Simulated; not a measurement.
MgSe: uniaxial strain ε_zz = +0.50 %

Start from MgSe in the rock salt structure (space group Fm-3m, No. 225; a = 5.472 Å). Axes: x, y, z lie along the cube axes.

Now apply this change: uniaxial strain ε_zz = +0.50 %, all other strain components held at zero, atoms relaxed at fixed cell.

Calculations: r2SCAN, spin-orbit coupling left out. Γ-centred 10×10×10 mesh, Fermi–Dirac width 0.05 eV.

The volume per atom increases by 0.102 Å³, from 20.48 Å³ to 20.59 Å³ and the space group changes from Fm-3m (No. 225) to I4/mmm (No. 139). The shortest interatomic distance is still 2.736 Å and the energy stays essentially unchanged. The pressure (mean of the normal stresses, compression positive) shrinks by 0.32 GPa (-0.01 GPa → -0.33 GPa) and the band gap drops by 0.033 eV (2.48 eV → 2.44 eV). The gap character comes out as indirect, Γ → X and the smallest direct gap shrinks by 0.05 eV, from 3.44 eV to 3.39 eV. The electron mass stays 0.48 mₑ along k, 0.25 mₑ across (at X) and the hole mass amounts to 0.20 mₑ along z, 0.81 mₑ across (at Γ). The valence-band top at Γ (three highest levels, from the VBM) changes from 0.00, 0.00, 0.00 eV to 0.00, -0.02, -0.02 eV and the valley order (the lowest conduction-band minima on the path, energy above the VBM, named in the base's zone) changes from X along ⟨100⟩ 2.48 eV; Γ 3.44 eV to X along [100] 2.44 eV; X along [001] 2.47 eV; Γ 3.39 eV. The stress (xx, yy, zz, yz, xz, xy; compression positive) comes out as (-0.19, -0.19, -0.61, 0.00, 0.00, 0.00) GPa.

Effective masses come from finite differences of ±0.01 Å⁻¹. Along k means along the line from Γ to the band edge. Stability against distortions was not tested. Labels are those of the standard path for the cell's own space group.
